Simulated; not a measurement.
# Input and output of a self-consistent single point for TlI (Cmcm, 4 atoms in the cell) (unnamed code)

Method: PBEsol, default PAW files made with PBE (plane waves; the unnamed code).

Input:

Unnamed-code input:
```yaml
# TlI
crystal:
  lattice:
    - [2.337745, -6.544085, 0.000000]
    - [2.337745, 6.544085, 0.000000]
    - [0.000000, 0.000000, 5.243660]
  atoms:
    - { symbol: Tl, position: [0.391540, 0.608460, 0.750000] }
    - { symbol: Tl, position: [0.608460, 0.391540, 0.250000] }
    - { symbol: I, position: [0.136010, 0.863990, 0.750000] }
    - { symbol: I, position: [0.863990, 0.136010, 0.250000] }
basis:
  ecutwfc: 420.0
kpoints:
  mp_grid: { grid: [7, 7, 6] }
hamiltonian:
  xc: pbesol
  pseudopotentials: { kind: paw }
scf:
  occupations: { method: fermi_dirac, width: 0.02 }
output:
  forces: true
  eigenvalues: true
  stress: true
```

The program printed (abridged):

```
WARN dft: RAYON_NUM_THREADS=1 ignored (pool sized by the plan → 1); use --threads N
Pseudopotentials: kind: paw
Pseudopotential: Tl, paw, valence charge 13
Pseudopotential: I, paw, valence charge 17
Crystal: 4 atoms, lattice volume = 160.439 Å³
Basis set: ecut = 420 eV, 3139 PW (Γ), exchange–correlation on 96×96×72 points (8 copies of the dense FFT grid, shifted against one another)
Bands: 36, of which v1, the nominal top of the filled ones, is band 30 counted from 1 (29 counted from 0)
Symmetry: 8 space group operations
Space group: Cmcm (ITA 63), of the structure as read, at distance tolerance 5.4e-5 Å
k-points: 64 of 294
PAW frozen core: Tl, regenerated for the run's functional, and the local potential with it
PAW frozen core: I, regenerated for the run's functional, and the local potential with it
Initial density: superposition of atomic densities (neutral atoms: chi_scale 0, normalization atom), corrected by the library's trained network
Initial wavefunctions: pseudopotential atomic-orbital guess
Eigensolver: davidson
Functional: x = pbesol(κ = 0.804, μ = 0.12345679012345678), c = pbesol(β = 0.046)
SCF iter   1: F=—  HF=-37458.229958 eV  |F-HF|=—  |Δ(HF+E_count)|=         —  Δρ=2.14e-3  dr2=1.35e-2  ethr=1.77e-3  ⟨swp⟩=9.2  Hψ=10240  notcnv=0
all-band conjugate gradients solve this SCF's bands
preconditioner: auto → Resta (q_TF=auto, 2.316 Å⁻¹)
SCF iter   2: F=—  HF=-37458.224185 eV  |F-HF|=—  |Δ(HF+E_count)|=   5.77e-3  Δρ=1.15e-3  dr2=3.28e-3  ethr=2.25e-5  ⟨swp⟩=2.4  Hψ=4299  notcnv=0  defer=114
SCF iter   3: F=—  HF=-37458.223828 eV  |F-HF|=—  |Δ(HF+E_count)|=   3.57e-4  Δρ=3.14e-4  dr2=2.05e-4  ethr=5.46e-6  ⟨swp⟩=2.5  Hψ=4377  notcnv=0  defer=114
SCF iter   4: F=—  HF=-37458.223768 eV  |F-HF|=—  |Δ(HF+E_count)|=   5.99e-5  Δρ=1.32e-4  dr2=3.44e-5  ethr=3.41e-7  ⟨swp⟩=2.0  Hψ=4110  notcnv=0  defer=114
SCF iter   5: F=—  HF=-37458.223780 eV  |F-HF|=—  |Δ(HF+E_count)|=   1.18e-5  Δρ=2.34e-5  dr2=1.07e-6  ethr=5.74e-8  ⟨swp⟩=2.0  Hψ=4110  notcnv=0  defer=114
SCF iter   6: F=-37458.223781 eV  HF=-37458.223781 eV  |F-HF|=5.80e-8  |Δ(HF+E_count)|=   6.01e-7  Δρ=6.82e-6  dr2=8.53e-8  ethr=1.67e-10  ⟨swp⟩=8.3  Hψ=11802  notcnv=0
SCF 1 converged in 6 iterations: F = -37458.223781 eV  dr2 = 8.53e-8
SCF converged after 6 iterations
Free energy (F): -37458.223781 eV
Harris-Foulkes:  -37458.223781 eV  (|F-HF|=5.80e-8)
Internal energy: -37458.223781 eV  (E = F + TS)
E sigma→0 (E₀):  -37458.223781 eV
Fermi energy:    6.110517 eV
--- Per-component energies (eV) ---
  E_band       = -847.654472
  E_kinetic    = 1039.706124
  E_local      = -6109.071658  (includes V_loc(G=0)·N_el)
  E_nonlocal   = 461.825437
  E_hartree    = 2837.072031
  E_xc         = -711.009639
  E_vxc        = -539.399589  (∫ρ·V_xc dr)
  E_paw        = -29504.052293  (= ΣΔE_a)
  E_vpaw       = -1374.855159  (= ΣTr[D̂ρ^β])
  E_aug_tail   = 0.000082  (compensation charges beyond the density's cutoff)
  E_ewald      = -5473.594679
  E_core_change = 0.900814  (= ΣΔE_core)
  E_smearing   = -0.000000  (= −TS)
  E_closure    = -0.000000  (closes the sum)
  Σ components = -37458.223781   (vs F -37458.223781, Δ=0.00e0)
--- Forces (eV/Å), atoms counted from 1 ---
  atom   1  Tl     0.00000000     0.05253310     0.00000000
  atom   2  Tl     0.00000000    -0.05253310    -0.00000000
  atom   3  I      0.00000000     0.01265914     0.00000000
  atom   4  I      0.00000000    -0.01265914     0.00000000
  max |Σ_I F_I| component: 8.67e-18 eV/Å
--- Stress (GPa, compression-positive) ---
       -1.230700       0.000000       0.000000
        0.000000      -1.218989      -0.000000
        0.000000      -0.000000      -1.329403
  P = ⅓ Tr σ = -1.2597 GPa (-12.597 kbar)
  The stress holds the Pulay correction. Without it, at fixed plane waves, as pw.x and ABINIT print it: P = -1.2838 GPa
--- Band table (eV; the first three rows and the last of 64) ---
  k-point 0: bands = ["-38.5843", "-38.5843", "-38.5830", "-38.5829", "-38.5825", "-38.5822", "-38.5780", "-38.5779", "-38.5775", "-38.5774", "-6.5610", "-6.2681", "-5.0460", "-5.0144", "-4.9745", "-4.9667", "-4.9660", "-4.9502", "-4.9440", [...]
  k-point 1: bands = ["-38.5843", "-38.5843", "-38.5830", "-38.5829", "-38.5825", "-38.5822", "-38.5780", "-38.5779", "-38.5775", "-38.5774", "-6.5177", "-6.2608", "-5.0414", "-5.0138", "-4.9818", "-4.9741", "-4.9627", "-4.9462", "-4.9436", [...]
  k-point 2: bands = ["-38.5843", "-38.5843", "-38.5830", "-38.5830", "-38.5824", "-38.5823", "-38.5779", "-38.5779", "-38.5775", "-38.5774", "-6.4127", "-6.2602", "-5.0293", "-5.0132", "-4.9923", "-4.9868", "-4.9542", "-4.9452", "-4.9405", [...]
  k-point 63: bands = ["-38.5843", "-38.5843", "-38.5830", "-38.5830", "-38.5823", "-38.5823", "-38.5779", "-38.5779", "-38.5774", "-38.5774", "-6.2716", "-6.2716", "-5.0118", "-5.0118", "-4.9853", "-4.9853", "-4.9625", "-4.9625", "-4.9446", [...]
```

The run converged in 6 iterations.

The starting cell comes from a database of computed structures (which also holds hypothetical and non-ambient phases and stackings), without a prior relaxation at this level. Spin-orbit coupling is off. The unnamed code's pressure includes its estimate of the finite-basis (Pulay) stress.
